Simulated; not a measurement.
## Unnamed-code run on the (001) slab of Li2NiO2 (cut from a parent of space group no. 164; 10 atoms in the cell): self-consistent single point

Level of theory: LDA (PW92), default PAW files made with PBE (plane waves; the unnamed code).

Input:

Unnamed-code input:
```yaml
# Li2NiO2
crystal:
  lattice:
    - [3.10547000, 0.00000000, 0.00000000]
    - [-1.55273500, 2.68941600, 0.00000000]
    - [0.00000000, 0.00000000, 22.60112000]
  atoms:
    - { symbol: Li, position: [0.33333300, 0.66666700, 0.46845100] }
    - { symbol: Li, position: [0.66666700, 0.33333300, 0.30971900] }
    - { symbol: Ni, position: [0.00000000, 0.00000000, 0.38908300], spin: 2.0 }
    - { symbol: O, position: [0.66666700, 0.33333300, 0.44100100] }
    - { symbol: O, position: [0.33333300, 0.66666700, 0.33716900] }
    - { symbol: Li, position: [0.33333300, 0.66666700, 0.69028100] }
    - { symbol: Li, position: [0.66666700, 0.33333300, 0.53154900] }
    - { symbol: Ni, position: [0.00000000, 0.00000000, 0.61091700], spin: 2.0 }
    - { symbol: O, position: [0.66666700, 0.33333300, 0.66283100] }
    - { symbol: O, position: [0.33333300, 0.66666700, 0.55899900] }
basis:
  ecutwfc: 420.0 eV
kpoints:
  mp_grid:
    grid: [8, 8, 1]
hamiltonian:
  xc: lda
  pseudopotentials:
    kind: paw
magnetization:
  spin_polarized: true
scf:
  occupations:
    method: fermi_dirac
    width: 0.02 eV
output:
  forces: true
  eigenvalues: true
  stress: true
```

The program printed (abridged):

```
WARN the atoms were moved onto the symmetric positions of the space group found under crystal.symmetry.tolerance 1.0e-5 (fractional …
WARN dft: RAYON_NUM_THREADS=1 ignored (pool sized by the plan → 1); use --threads N
Pseudopotentials: kind: paw
Pseudopotential: Li, paw, valence charge 3
Pseudopotential: Ni, paw, valence charge 18
Pseudopotential: O, paw, valence charge 6
Crystal: 10 atoms, lattice volume = 188.762 Å³
Basis set: ecut = 420 eV, 3675 PW (Γ)
Bands: 48, of which v1, the nominal top of the filled ones, is band 36 counted from 1 (35 counted from 0)
Symmetry: 12 space group operations
Space group: P-3m1 (ITA 164), of the structure as read, at distance tolerance 5.7e-5 Å
Magnetic group: BNS 164.85 (UNI 1315), of the structure as read, at distance tolerance 5.7e-5 Å
k-points: 10 of 64
PAW frozen core: Ni, regenerated for the run's functional, and the local potential with it
PAW frozen core: O, regenerated for the run's functional, and the local potential with it
Initial density: superposition of atomic densities (neutral atoms: chi_scale 0, normalization atom)
Starting moments: Σ|m| = 4 μB on 2 of 10 sites
Initial wavefunctions: pseudopotential atomic-orbital guess
Eigensolver: davidson
Functional: x = slater, c = lda
SCF iter   1: F=—  HF=-14583.095705 eV  |F-HF|=—  |Δ(HF+E_count)|=         —  Δρ=6.01e-2 (↑5.23e-2 ↓6.01e-2)  dr2=2.30e1  dr2_m=8.59e-1  M=4.000 μB ∫|m|=4.068 μB  β_m=0.30  ethr=3.10e-3  ⟨swp⟩=9.7  Hψ=4905  notcnv=0  defer=5
Mixer restart at iter 1: flushing history
all-band conjugate gradients solve this SCF's bands
preconditioner: auto → none
SCF iter   2: F=—  HF=-14576.184849 eV  |F-HF|=—  |Δ(HF+E_count)|=    6.91e0  Δρ=4.19e-2 (↑1.71e-2 ↓4.19e-2)  dr2=3.10e0  dr2_m=5.51e-1  M=4.000 μB ∫|m|=4.031 μB  β_m=0.30  ethr=3.10e-3  ⟨swp⟩=3.2  Hψ=1977  notcnv=0  defer=104
SCF iter   3: F=—  HF=-14576.784225 eV  |F-HF|=—  |Δ(HF+E_count)|=   5.99e-1  Δρ=2.14e-2 (↑1.13e-2 ↓2.14e-2)  dr2=6.77e-1  dr2_m=2.41e-1  M=4.000 μB ∫|m|=4.051 μB  β_m=0.38  ethr=3.10e-3  ⟨swp⟩=3.6  Hψ=1818  notcnv=0  defer=118
   [... lines left out ...]
iter 15 did not close the SCF: its close was put off for the exchange–correlation potential of the local minority spin (scf_convergence_deferred on its …
SCF iter  15: F=-14577.355137 eV  HF=-14577.355137 eV  |F-HF|=7.67e-8  |Δ(HF+E_count)|=   1.67e-8  Δρ=5.86e-6 (↑1.74e-6 ↓5.86e-6)  dr2=7.73e-8  dr2_m=1.08e-8  M=4.000 μB ∫|m|=4.119 μB  β_m=0.51  ethr=1.39e-10  ⟨swp⟩=15.4  Hψ=5319  notcnv=0
iter 16 met the thresholds in force, and the SCF goes on: an eigenvalue changes by 2.36 meV, over its tolerance of 1.00 meV (output.eigenvalues, Limitations)
SCF iter  16: F=-14577.355137 eV  HF=-14577.355137 eV  |F-HF|=2.20e-9  |Δ(HF+E_count)|=   1.07e-8  Δρ=9.75e-7 (↑4.68e-7 ↓9.75e-7)  dr2=2.13e-9  dr2_m=3.41e-10  M=4.000 μB ∫|m|=4.119 μB  β_m=0.52  ethr=1.07e-10  ⟨swp⟩=2.1  Hψ=2821  notcnv=0
SCF iter  17: F=-14577.355137 eV  HF=-14577.355137 eV  |F-HF|=1.15e-10  |Δ(HF+E_count)|=  2.36e-10  Δρ=2.52e-7 (↑9.57e-8 ↓2.52e-7)  dr2=1.09e-10  dr2_m=4.06e-11  M=4.000 μB ∫|m|=4.119 μB  ethr=2.96e-12  ⟨swp⟩=1.0  Hψ=2347  notcnv=0
SCF 1 converged in 17 iterations: F = -14577.355137 eV  dr2 = 1.09e-10
SCF converged after 17 iterations
an eigenvalue changed by more than its tolerance at an iteration that met the thresholds in force, so the SCF went on 1 time …
Magnetization: 4.0000 μB (38.0000 up, 34.0000 down)
Absolute magnetization: 4.1176 μB (∫|ρ↑−ρ↓|, with the PAW one-centre terms)
Spin contamination: 0.0070 ħ² per cell (⟨S²⟩ above its minimum at these occupations)
Per-site moments (μB) at R_I (Å): [(0.006758375490663121, 0.7826142771082539), (0.005825813441027233, 0.7826142771082537), (1.4822079197984428, 0.8838783625473878), (0.2155348341629359, 0.7826142771082539), (0.2177897450772808, 0.7826142771082537), [...]
Free energy (F): -14577.355137 eV
Harris-Foulkes:  -14577.355137 eV  (|F-HF|=1.15e-10)
Internal energy: -14577.355137 eV  (E = F + TS)
E sigma→0 (E₀):  -14577.355137 eV
Fermi energy:    2.802239 eV
--- Per-component energies (eV) ---
  E_band       = -1586.746806
  E_kinetic    = 1342.570059
  E_local      = -83185.476612  (includes V_loc(G=0)·N_el)
  E_nonlocal   = 1359.552831
  E_hartree    = 40396.735522
  E_xc         = -498.875830
  E_vxc        = -643.691992  (∫ρ·V_xc dr)
  E_paw        = -3794.565683  (= ΣΔE_a)
  E_vpaw       = -1253.182175  (= ΣTr[D̂ρ^β])
  E_aug_tail   = 0.010410  (compensation charges beyond the density's cutoff)
  E_ewald      = 29801.438239
  E_core_change = 1.255927  (= ΣΔE_core)
  E_smearing   = -0.000000  (= −TS)
  E_closure    = -0.000000  (closes the sum)
  Σ components = -14577.355137   (vs F -14577.355137, Δ=0.00e0)
--- Forces (eV/Å), atoms counted from 1 ---
  atom   1  Li    -0.00000000     0.00000000    -0.28449677
  atom   2  Li     0.00000000    -0.00000000     0.44083399
  atom   3  Ni     0.00000000     0.00000000    -0.03010520
  atom   4  O     -0.00000000     0.00000000    -0.26936950
  atom   5  O      0.00000000    -0.00000000     0.34147604
  atom   6  Li     0.00000000     0.00000000    -0.44083399
  atom   7  Li    -0.00000000    -0.00000000     0.28449677
  atom   8  Ni    -0.00000000    -0.00000000     0.03010520
   [... lines left out ...]
--- Stress (GPa, compression-positive) ---
       -5.470602       0.000000       0.000000
        0.000000      -5.470602      -0.000000
        0.000000      -0.000000      -4.270570
  P = ⅓ Tr σ = -5.0706 GPa (-50.706 kbar)
  The stress holds the Pulay correction. Without it, at fixed plane waves, as pw.x and ABINIT print it: P = -5.4368 GPa
--- Band table (eV; the first three rows and the last of 20) ---
  k-point 0 ↑: bands = ["-100.6370", "-100.6370", "-61.4400", "-61.4400", "-61.4400", "-61.4400", "-61.4329", "-61.4329", "-41.3441", "-41.3441", "-40.9501", "-40.7466", "-15.7610", "-15.7234", "-14.9646", "-14.9145", "-3.4907", "-2.9308", [...]
  k-point 1 ↑: bands = ["-100.6368", "-100.6368", "-61.4418", "-61.4418", "-61.4405", "-61.4405", "-61.4327", "-61.4327", "-41.3411", "-41.3411", "-40.9400", "-40.7503", "-15.6758", "-15.6393", "-14.9515", "-14.9057", "-3.3599", "-2.8496", [...]
  k-point 2 ↑: bands = ["-100.6365", "-100.6365", "-61.4462", "-61.4462", "-61.4416", "-61.4416", "-61.4321", "-61.4321", "-41.3339", "-41.3339", "-40.9132", "-40.7618", "-15.4560", "-15.4236", "-14.9225", "-14.8890", "-3.0748", "-2.8116", [...]
  k-point 9 ↓: bands = ["-98.8208", "-98.8208", "-59.6917", "-59.6917", "-59.6855", "-59.6855", "-59.6819", "-59.6819", "-41.3069", "-41.3069", "-40.8232", "-40.7956", "-14.6328", "-14.6260", "-14.5055", "-14.5041", "-3.0999", "-2.8165", "-2.2553", [...]
```

The run converged in 17 iterations.

The starting cell comes from a database of computed structures (which also holds hypothetical and non-ambient phases and stackings), without a prior relaxation at this level. The slab is cut from that crystal, and its faces are unrelaxed. Its lattice was rescaled by up to half a per cent. The magnetic order is the one reached from the typed start; others were not searched systematically.

These are the values that this program gave, and no reference: magnetic slabs can end in a higher state.
